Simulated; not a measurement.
```yaml
crystal:
  lattice:
    - [4.38211, 0.00000, 0.00000]
    - [-2.19106, 3.79502, 0.00000]
    - [0.00000, 0.00000, 28.83142]
  atoms:
    - { symbol: Ga, position: [0.00000, 0.00000, 0.99996] }
    - { symbol: Sb, position: [0.00000, 0.00000, 0.09380] }
    - { symbol: Ga, position: [0.66667, 0.33333, 0.12517] }
    - { symbol: Sb, position: [0.66667, 0.33333, 0.21824] }
    - { symbol: Ga, position: [0.33333, 0.66667, 0.24963] }
    - { symbol: Sb, position: [0.33333, 0.66667, 0.34339] }
    - { symbol: Ga, position: [0.66667, 0.33333, 0.37490] }
    - { symbol: Sb, position: [0.66667, 0.33333, 0.46854] }
    - { symbol: Ga, position: [0.33333, 0.66667, 0.50005] }
    - { symbol: Sb, position: [0.33333, 0.66667, 0.59370] }
    - { symbol: Ga, position: [0.66667, 0.33333, 0.62521] }
    - { symbol: Sb, position: [0.66667, 0.33333, 0.71886] }
    - { symbol: Ga, position: [0.33333, 0.66667, 0.75038] }
    - { symbol: Sb, position: [0.33333, 0.66667, 0.84411] }
    - { symbol: Ga, position: [0.66667, 0.33333, 0.87548] }
    - { symbol: Sb, position: [0.66667, 0.33333, 0.96856] }
```

The numbers are results of PBE (plane waves to 420 eV, PAW), not measurements. No spin–orbit coupling; with elements this heavy it can move edges by tenths of an eV. Its k-point mesh 12×12×2, Fermi–Dirac width 0.01 eV.

Problem. Which polytype is this, and how does it compare with the cubic form?

Solution. GaSb 8H (hchhhhhc), stacking ACBCBCBC, hexagonality 75 %, space group P3m1 (a stacking that need not occur in nature); +9.7 meV/atom against 3C, layer spacing over a = 0.8224 (ideal 0.8165).
